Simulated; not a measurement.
## Migration barriers: O vacancy in LiTaO3 (R3c), charge state +2

Consider O vacancy in LiTaO3 (R3c), charge state +2. The numbers are results of PBE, PAW (plane waves to 420 eV), not measurements.

Settings: 120 host sites, the relaxed PBE lattice, the Γ point alone, smearing 0.01 eV, spin-restricted, no image-charge correction. Static, classical nuclei. Spin-orbit coupling is left out. The charge state is imposed; whether it is stable for some Fermi level was not computed. Forms of the defect that were not tried may lie lower.

Barriers: single points on a 2×2×2 k-point mesh shifted by half a step along c at the bands' geometries.

```tsv
Route	Start site over the lowest site run (eV)	Hop (Å)	Forward barrier (eV)	Backward barrier (eV)	Neighbours at the start	Neighbours at the saddle	Saddle order	Forward, on the band's own sampling (eV)
a nearby O atom hops onto the vacant site	0.00	2.45	0.76	0.76	Li at 2.25, Li at 2.47; Ta at 1.95, Ta at 2.03 Å	Li at 1.94, Li at 2.02; Ta at 1.87 Å	not checked	0.79
a nearby O atom hops onto the vacant site	0.00	2.78	0.80	0.80	Li at 2.03, Li at 2.48; Ta at 1.91, Ta at 2.12 Å	Li at 2.03, Li at 2.16; Ta at 1.85 Å	not checked	0.81
a nearby O atom hops onto the vacant site	0.00	2.68	0.82	0.82	Li at 2.04, Li at 2.25; Ta at 1.91, Ta at 2.16 Å	Li at 1.95, Li at 2.26; Ta at 1.87 Å	not checked	0.81
a nearby O atom hops onto the vacant site	0.00	2.65	0.94	0.94	Li at 2.06; Ta at 1.96, Ta at 2.03 Å	Li at 1.82; Ta at 1.82 Å	not checked	0.96
a nearby O atom hops onto the vacant site	0.00	3.00	1.78	1.78	Li at 2.07, Li at 2.23; Ta at 1.92, Ta at 2.10 Å	Li at 2.01, Li at 2.13; O at 2.46; Ta at 2.03, Ta at 2.33 Å	not checked	1.76
```

Paths come from nudged elastic bands with a climbing image.  

The whole set of runs took around 4 core-hours (rough).
